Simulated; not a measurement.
CdS (zinc blende, strained to I-4m2), PBEsol with spin-orbit coupling, rigid bands: Condition of this run: biaxial stress xx = yy = -1 GPa (compression positive) (the target of the relaxation). band gap 0.89 eV, N_c = 1.01e18 cm⁻³ and N_v = 1.35e19 cm⁻³ at 300 K, conductivity masses along x (a = (0.00, 2.98, 2.82) Å; b = (2.98, 0.00, 2.82) Å; c = (2.98, 2.98, 0.00) Å) of 0.128 mₑ (electrons) and 0.813 mₑ (holes). Take k_BT = 0.02585 eV.

Problem. What thermal injection velocity √(2k_BT/πm) limits a ballistic channel along the direction named?

Solution. 1.50e7 cm/s for electrons and 5.97e6 cm/s for holes, a ratio of √(m_h/m_e) = 2.52, for dilute carriers.

Problem. A film of it is 8 nm thick, with its normal along the direction named. Estimate the confinement energies in an infinite well.

Solution. ħ²π²/(2m t²) = 0.376 eV·nm²/(m/mₑ × t²) gives 45.9 meV for electrons and 7.23 meV for holes, so the gap would widen to about 0.94 eV. Finite barriers and nonparabolic bands lower this, and with several valleys or bands the heaviest mass along the normal sets the lowest level, not this average.

Problem. Find the intrinsic carrier density and the intrinsic Fermi level.

Solution. n_i = √(N_c N_v) exp(−E_g/2k_BT) = 3.69e18 × exp(−17.21) = 1.2e11 cm⁻³. The level lies (k_BT/2) ln(N_v/N_c) = 34 meV from mid-gap (positive towards the conduction band). Each 0.1 eV added to the gap lowers n_i by a factor of 6.9.

Rigid, parabolic bands with the computed gap, which PBEsol puts far too low for CdS, so the real intrinsic density is many orders of magnitude smaller; masses take one relaxation time for all states.
